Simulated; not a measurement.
## Input and output of a self-consistent single point for Fe2B (P4/mmm, 3 atoms in the cell) (unnamed code)

Level of theory: PBEsol, default PAW files made with PBE (plane waves; the unnamed code).

This input was run:

Unnamed-code input:
```yaml
# Fe2B
crystal:
  lattice:
    - [3.536490, 0.000000, 0.000000]
    - [0.000000, 3.536490, 0.000000]
    - [0.000000, 0.000000, 2.537021]
  atoms:
    - { symbol: Fe, position: [0.000000, 0.500000, 0.000000], spin: 4.0 }
    - { symbol: Fe, position: [0.500000, 0.000000, 0.000000], spin: 4.0 }
    - { symbol: B, position: [0.500000, 0.500000, 0.500000] }
kpoints:
  mp_grid: { grid: [12, 12, 17] }
hamiltonian:
  xc: pbesol
  pseudopotentials: { kind: paw }
magnetization:
  spin_polarized: true
scf:
  occupations: { method: methfessel_paxton, width: 0.1 }
output:
  forces: true
  eigenvalues: true
  stress: true
```

The program printed (abridged):

```
WARN basis.ecutwfc = 420 eV, the default
WARN dft: RAYON_NUM_THREADS=1 ignored (pool sized by the plan → 1); use --threads N
Pseudopotentials: kind: paw
Pseudopotential: Fe, paw, valence charge 16
Pseudopotential: B, paw, valence charge 3
Crystal: 3 atoms, lattice volume = 31.730 Å³
Basis set: ecut = 420 eV, 621 PW (Γ), exchange–correlation on 48×48×36 points (8 copies of the dense FFT grid, shifted against one another)
Bands: 26, of which v1, the nominal top of the filled ones, is band 18 counted from 1 (17 counted from 0)
Symmetry: 16 space group operations
Space group: P4/mmm (ITA 123), of the structure as read, at distance tolerance 3.2e-5 Å
Magnetic group: BNS 123.339 (UNI 999), of the structure as read, at distance tolerance 3.2e-5 Å
k-points: 252 of 2448
PAW frozen core: Fe, regenerated for the run's functional, and the local potential with it
PAW frozen core: B, regenerated for the run's functional, and the local potential with it
Initial density: superposition of atomic densities (chi_scale 0.1, normalization cell)
Starting moments: Σ|m| = 8 μB on 2 of 3 sites
Initial wavefunctions: pseudopotential atomic-orbital guess
Eigensolver: davidson
Functional: x = pbesol(κ = 0.804, μ = 0.12345679012345678), c = pbesol(β = 0.046)
SCF iter   1: F=—  HF=-9052.154232 eV  |F-HF|=—  |Δ(HF+E_count)|=         —  Δρ=2.15e-1 (↑2.15e-1 ↓9.27e-2)  dr2=7.08e0  dr2_m=6.27e0  M=4.461 μB ∫|m|=4.738 μB  β_m=0.30  ethr=3.10e-3  ⟨swp⟩=5.2  Hψ=47133  notcnv=0
Mixer restart at iter 1: flushing history
all-band conjugate gradients solve this SCF's bands
preconditioner: auto → Kerker (q_TF=auto, 2.773 Å⁻¹)
spin=Collinear: Kerker preconditioning applied to the charge; magnetization (m = ρ↑ − ρ↓) channel mixes plain (no charge-response kernel on spin).
SCF iter   2: F=—  HF=-9049.494782 eV  |F-HF|=—  |Δ(HF+E_count)|=    2.66e0  Δρ=1.05e-1 (↑1.05e-1 ↓7.86e-2)  dr2=1.10e0  dr2_m=2.33e0  M=4.593 μB ∫|m|=4.912 μB  β_m=0.46  ethr=3.10e-3  ⟨swp⟩=3.0  Hψ=26790  notcnv=0  defer=1022
SCF iter   3: F=—  HF=-9049.726441 eV  |F-HF|=—  |Δ(HF+E_count)|=   2.32e-1  Δρ=4.05e-2 (↑3.89e-2 ↓4.05e-2)  dr2=1.09e-1  dr2_m=4.43e-1  M=4.439 μB ∫|m|=4.783 μB  β_m=0.61  ethr=3.10e-3  ⟨swp⟩=2.2  Hψ=19807  notcnv=0  defer=1009
SCF iter   4: F=—  HF=-9050.090866 eV  |F-HF|=—  |Δ(HF+E_count)|=         —  Δρ=1.36e-2 (↑5.37e-3 ↓1.36e-2)  dr2=1.12e-1  dr2_m=9.26e-3  M=4.234 μB ∫|m|=4.613 μB  β_m=0.61  ethr=3.12e-4  ⟨swp⟩=2.1  Hψ=21584  notcnv=0  defer=1002
Mixer restart at iter 4: flushing history
SCF iter   5: F=—  HF=-9050.100729 eV  |F-HF|=—  |Δ(HF+E_count)|=   9.86e-3  Δρ=7.18e-3 (↑5.78e-3 ↓7.18e-3)  dr2=2.27e-2  dr2_m=8.26e-3  M=4.191 μB ∫|m|=4.564 μB  β_m=0.80  ethr=3.12e-4  ⟨swp⟩=2.0  Hψ=18653  notcnv=0  defer=1023
SCF iter   6: F=—  HF=-9050.096728 eV  |F-HF|=—  |Δ(HF+E_count)|=   4.00e-3  Δρ=3.31e-3 (↑3.31e-3 ↓2.58e-3)  dr2=1.04e-2  dr2_m=6.26e-5  M=4.179 μB ∫|m|=4.550 μB  β_m=0.71  ethr=6.48e-5  ⟨swp⟩=2.4  Hψ=24218  notcnv=0  defer=1034
SCF iter   7: F=—  HF=-9050.092850 eV  |F-HF|=—  |Δ(HF+E_count)|=   3.88e-3  Δρ=2.98e-3 (↑2.98e-3 ↓1.62e-3)  dr2=3.86e-3  dr2_m=1.62e-4  M=4.158 μB ∫|m|=4.525 μB  β_m=0.86  ethr=2.98e-5  ⟨swp⟩=2.4  Hψ=23550  notcnv=0  defer=1020
SCF iter   8: F=—  HF=-9050.093295 eV  |F-HF|=—  |Δ(HF+E_count)|=   4.45e-4  Δρ=6.96e-4 (↑6.96e-4 ↓4.30e-4)  dr2=2.69e-4  dr2_m=9.09e-6  M=4.167 μB ∫|m|=4.535 μB  β_m=0.93  ethr=1.10e-5  ⟨swp⟩=2.1  Hψ=17277  notcnv=0  defer=1021
SCF iter   9: F=—  HF=-9050.093285 eV  |F-HF|=—  |Δ(HF+E_count)|=   1.00e-5  Δρ=1.37e-4 (↑1.37e-4 ↓1.01e-4)  dr2=1.46e-5  dr2_m=4.52e-7  M=4.168 μB ∫|m|=4.536 μB  β_m=0.96  ethr=7.70e-7  ⟨swp⟩=2.4  Hψ=19134  notcnv=0  defer=1024
SCF iter  10: F=—  HF=-9050.086296 eV  |F-HF|=—  |Δ(HF+E_count)|=         —  Δρ=3.75e-4 (↑3.75e-4 ↓2.91e-4)  dr2=4.79e-6  dr2_m=3.01e-5  M=4.173 μB ∫|m|=4.543 μB  β_m=0.96  ethr=4.16e-8  ⟨swp⟩=2.4  Hψ=20264  notcnv=0  defer=1024
Mixer restart at iter 10: flushing history
iteration 10: the input's own smearing fills from here on; a Gaussian of 0.1 eV has filled iterations ahead of it
SCF iter  11: F=—  HF=-9050.086306 eV  |F-HF|=—  |Δ(HF+E_count)|=   9.94e-6  S|Δr|=    0.00e0  Δρ=2.48e-4 (↑6.39e-5 ↓2.48e-4)  dr2=9.77e-6  dr2_m=6.30e-6  M=4.175 μB ∫|m|=4.545 μB  β_m=0.98  ethr=1.37e-8  ⟨swp⟩=2.4  Hψ=20351  notcnv=0  defer=1024
SCF iter  12: F=—  HF=-9050.086315 eV  |F-HF|=—  |Δ(HF+E_count)|=   8.92e-6  S|Δr|=    0.00e0  Δρ=3.30e-4 (↑3.30e-4 ↓1.18e-4)  dr2=4.31e-5  dr2_m=3.44e-6  M=4.176 μB ∫|m|=4.547 μB  β_m=0.98  ethr=1.37e-8  ⟨swp⟩=2.1  Hψ=21200  notcnv=0  defer=1024
SCF iter  13: F=—  HF=-9050.086307 eV  |F-HF|=—  |Δ(HF+E_count)|=   8.19e-6  S|Δr|=    0.00e0  Δρ=2.93e-5 (↑2.93e-5 ↓2.16e-5)  dr2=1.20e-7  dr2_m=1.06e-7  M=4.177 μB ∫|m|=4.548 μB  β_m=0.98  ethr=1.37e-8  ⟨swp⟩=2.0  Hψ=20921  notcnv=0  defer=1024
SCF iter  14: F=-9050.086307 eV  HF=-9050.086307 eV  |F-HF|=2.53e-8  |Δ(HF+E_count)|=  9.57e-10  S|Δr|=    0.00e0  Δρ=1.01e-5 (↑1.01e-5 ↓5.99e-6)  dr2=2.90e-8  dr2_m=8.08e-9  M=4.177 μB ∫|m|=4.548 μB  ethr=2.86e-10  ⟨swp⟩=9.2  Hψ=55528  notcnv=0
SCF 1 converged in 14 iterations: F = -9050.086307 eV  dr2 = 2.90e-8
Stability not checked (fill_not_monotonic)
SCF converged after 14 iterations
Magnetization: 4.1771 μB (19.5885 up, 15.4115 down)
Absolute magnetization: 4.5483 μB (∫|ρ↑−ρ↓|, with the PAW one-centre terms)
Spin contamination: 0.0718 ħ² per cell (⟨S²⟩ above its minimum at these occupations)
Per-site moments (μB) at R_I (Å): [(2.0561738624858927, 0.8976789770659759), (2.0561738624858936, 0.8976789770659759), (-0.13516002356919643, 0.8976789770659759)]
Free energy (F): -9050.086307 eV
Harris-Foulkes:  -9050.086307 eV  (|F-HF|=2.53e-8)
Internal energy: -9050.085515 eV  (E = F + TS)
E sigma→0 (E₀):  -9050.086109 eV
Entropy (-TS):   -0.000792 eV (-0.264 meV/atom)
Fermi energy:    15.341420 eV
Step filling:    the computed levels leave a gap of 0.0041 eV = 0.0 smearing widths
--- Per-component energies (eV) ---
  E_band       = -508.026270
  E_kinetic    = 747.332886
  E_local      = -4829.733110  (includes V_loc(G=0)·N_el)
  E_nonlocal   = 450.565884
  E_hartree    = 2029.961332
  E_xc         = -265.286340
  E_vxc        = -339.755296  (∫ρ·V_xc dr)
  E_paw        = -2744.617141  (= ΣΔE_a)
  E_vpaw       = -596.346503  (= ΣTr[D̂ρ^β])
  E_aug_tail   = 0.001456  (compensation charges beyond the density's cutoff)
  E_ewald      = -4438.683597
  E_core_change = 0.373114  (= ΣΔE_core)
  E_smearing   = -0.000792  (= −TS)
  E_closure    = -0.000000  (closes the sum)
  Σ components = -9050.086307   (vs F -9050.086307, Δ=0.00e0)
--- Forces (eV/Å), atoms counted from 1 ---
  atom   1  Fe     0.00000000     0.00000000     0.00000000
   [... zero for the other atoms too ...]
  max |Σ_I F_I| component: 4.58e-29 eV/Å
--- Stress (GPa, compression-positive) ---
      -14.813631      -0.000000      -0.000000
       -0.000000     -14.813631       0.000000
       -0.000000       0.000000     -15.662840
  P = ⅓ Tr σ = -15.0967 GPa (-150.967 kbar)
  The stress holds the Pulay correction. Without it, at fixed plane waves, as pw.x and ABINIT print it: P = -15.2167 GPa
--- Band table (eV; the first three rows and the last of 504) ---
  k-point 0 ↑: bands = ["-72.7303", "-72.6738", "-38.9922", "-38.9922", "-38.8040", "-38.7713", "-38.7713", "-38.7611", "4.0419", "10.2426", "11.3867", "11.4610", "12.1445", "13.2795", "13.2795", "14.0755", "14.0755", "14.1726", "14.1726", [...]
  k-point 1 ↑: bands = ["-72.7295", "-72.6730", "-38.9913", "-38.9913", "-38.8114", "-38.7707", "-38.7707", "-38.7679", "4.1159", "10.2717", "11.4015", "11.4811", "12.2321", "12.8599", "12.8599", "14.0846", "14.0846", "14.2311", "14.6105", [...]
  k-point 2 ↑: bands = ["-72.7272", "-72.6709", "-38.9889", "-38.9889", "-38.8324", "-38.7874", "-38.7690", "-38.7690", "4.3358", "10.3536", "11.4441", "11.5328", "12.2511", "12.2511", "12.4885", "13.9745", "13.9745", "14.2406", "15.3592", [...]
  k-point 251 ↓: bands = ["-70.2438", "-70.2438", "-36.7908", "-36.6219", "-36.6219", "-36.4946", "-36.4668", "-36.1872", "8.3338", "11.6613", "12.5255", "13.3028", "13.3028", "14.2881", "14.2881", "15.3490", "15.7345", "15.7345", "16.2232", [...]
```

The run converged in 14 iterations.

The starting cell comes from a database of computed structures (which also holds hypothetical and non-ambient phases and stackings), without a prior relaxation at this level. Its lattice was rescaled by a random factor within 2.5 % of one. The magnetic order is the one reached from the typed start; others were not searched systematically. With a pressure of about -15 GPa the cell is away from its equilibrium volume at this level. The unnamed code's pressure includes its estimate of the finite-basis (Pulay) stress.

Cost on one core of a shared machine: roughly 50 s.
